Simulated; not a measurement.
# Fe4N: non-magnetic

Start from Fe4N (space group Pm-3m, No. 221; a = 3.690 Å; ferromagnetic; a cell from a computed database, its experimental status unchecked).

One thing is altered: the non-magnetic state is imposed and the cell is relaxed again.

Method: PBEsol (PAW; 420 eV plane waves; no spin-orbit coupling). Γ-centred 13×13×13 mesh, Fermi–Dirac width 0.05 eV.

The volume per atom drops by 0.56 Å³ (10.04 Å³ → 9.48 Å³) and the lattice parameter a falls by 0.132 bohr, from 6.972 bohr to 6.840 bohr. The space group (of the atoms, moments ignored) remains Pm-3m (No. 221) and the shortest interatomic distance falls by 0.066 bohr to 3.420 bohr. The energy increases by 0.19 eV/atom and the band gap stays zero.

The magnetic state is the one reached from the starting moments; the real material's order can differ, and small cells can't hold many antiferromagnetic ones. Whether these cells are dynamically stable was not tested. Spin-polarised in the final run: base; the other runs are not. Non-magnetic Fe4N has a high density of states at the Fermi level, and the ferromagnetic state is the lower of the two at this level.
